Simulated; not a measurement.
Start of a relaxation of (Al,Si)(P,Si) alloy cell AlPSi2 (zinc blende start), prepared with a machine-learned potential:

```yaml
crystal:
  lattice:
    - [-5.51096, 5.51942, 5.51389]
    - [5.51412, -5.51918, 5.51681]
    - [5.51248, 5.52070, -5.51365]
  atoms:
    - { symbol: Si, position: [0.00455, 0.24815, 0.74761] }
    - { symbol: Al, position: [0.99839, 0.49014, 0.49265] }
    - { symbol: Al, position: [0.99314, 0.75040, 0.25535] }
    - { symbol: Si, position: [0.25736, 0.01441, 0.75565] }
    - { symbol: Si, position: [0.00612, 0.01328, 0.00863] }
    - { symbol: Si, position: [0.24198, 0.24001, 0.50005] }
    - { symbol: Al, position: [0.23884, 0.48418, 0.24476] }
    - { symbol: Al, position: [0.50970, 0.75856, 0.76269] }
    - { symbol: Al, position: [0.25582, 0.75662, 0.00293] }
    - { symbol: Al, position: [0.49767, 0.00894, 0.49708] }
    - { symbol: Si, position: [0.49268, 0.23977, 0.23895] }
    - { symbol: Al, position: [0.74946, 0.49837, 0.74960] }
    - { symbol: Si, position: [0.49932, 0.49327, 0.99911] }
    - { symbol: Al, position: [0.75312, 0.75275, 0.49354] }
    - { symbol: Si, position: [0.75162, 0.00159, 0.24989] }
    - { symbol: Si, position: [0.75203, 0.24897, 0.00377] }
    - { symbol: Si, position: [0.25141, 0.49217, 0.99282] }
    - { symbol: Si, position: [0.24995, 0.76332, 0.74596] }
    - { symbol: P, position: [0.24649, 0.00523, 0.50560] }
    - { symbol: P, position: [0.50658, 0.25102, 0.00452] }
    - { symbol: P, position: [0.25018, 0.23883, 0.25635] }
    - { symbol: Si, position: [0.48830, 0.48792, 0.74910] }
    - { symbol: Si, position: [0.49544, 0.74952, 0.49696] }
    - { symbol: P, position: [0.76348, 0.01430, 0.01542] }
    - { symbol: P, position: [0.50981, 0.00958, 0.24921] }
    - { symbol: Si, position: [0.76326, 0.24968, 0.76081] }
    - { symbol: Si, position: [0.73496, 0.48456, 0.48193] }
    - { symbol: Si, position: [0.00112, 0.76608, 0.00601] }
    - { symbol: P, position: [0.73747, 0.74906, 0.23688] }
    - { symbol: Si, position: [0.01128, 0.00995, 0.75929] }
    - { symbol: P, position: [0.99953, 0.23814, 0.49582] }
    - { symbol: P, position: [0.98893, 0.49127, 0.24103] }
```

Computed with PBE (plane waves to 420 eV, PAW). Spin–orbit coupling is left out. Its k-point mesh 3×3×3, Fermi–Dirac width 0.01 eV.

Held fixed: nothing of the cell; free forces relaxed under 0.03 eV/Å.

What does it relax into, and how much energy is released?

The energy falls by 0.410 eV, and the end has space group P1.

```yaml
crystal:
  lattice:
    - [-5.54129, 5.47493, 5.52428]
    - [5.54460, -5.47764, 5.53029]
    - [5.53562, 5.47195, -5.52698]
  atoms:
    - { symbol: Si, position: [0.00549, 0.24956, 0.75276] }
    - { symbol: Al, position: [0.99842, 0.49663, 0.49691] }
    - { symbol: Al, position: [0.99382, 0.74854, 0.24925] }
    - { symbol: Si, position: [0.25337, 0.00751, 0.75557] }
    - { symbol: Si, position: [0.00709, 0.00538, 0.00772] }
    - { symbol: Si, position: [0.24618, 0.24175, 0.50434] }
    - { symbol: Al, position: [0.24400, 0.48953, 0.24681] }
    - { symbol: Al, position: [0.50583, 0.75519, 0.75261] }
    - { symbol: Al, position: [0.25199, 0.75604, 0.99660] }
    - { symbol: Al, position: [0.50084, 0.00196, 0.50340] }
    - { symbol: Si, position: [0.50338, 0.24714, 0.24951] }
    - { symbol: Al, position: [0.75142, 0.50196, 0.74915] }
    - { symbol: Si, position: [0.49352, 0.49591, 0.99442] }
    - { symbol: Al, position: [0.74332, 0.74884, 0.49504] }
    - { symbol: Si, position: [0.74955, 0.00044, 0.24846] }
    - { symbol: Si, position: [0.75745, 0.25377, 0.00171] }
    - { symbol: Si, position: [0.24953, 0.49574, 0.99551] }
    - { symbol: Si, position: [0.25570, 0.76258, 0.74799] }
    - { symbol: P, position: [0.24507, 0.00372, 0.50794] }
    - { symbol: P, position: [0.50569, 0.25160, 0.00260] }
    - { symbol: P, position: [0.24988, 0.23806, 0.25566] }
    - { symbol: Si, position: [0.49389, 0.49229, 0.74890] }
    - { symbol: Si, position: [0.49130, 0.74660, 0.49336] }
    - { symbol: P, position: [0.76388, 0.01481, 0.01470] }
    - { symbol: P, position: [0.50798, 0.00684, 0.24858] }
    - { symbol: Si, position: [0.75882, 0.25292, 0.75494] }
    - { symbol: Si, position: [0.74164, 0.49158, 0.48706] }
    - { symbol: Si, position: [0.00122, 0.76101, 0.00521] }
    - { symbol: P, position: [0.73708, 0.74932, 0.23870] }
    - { symbol: Si, position: [0.00615, 0.00747, 0.75544] }
    - { symbol: P, position: [0.99620, 0.23589, 0.49564] }
    - { symbol: P, position: [0.99030, 0.48941, 0.24351] }
```
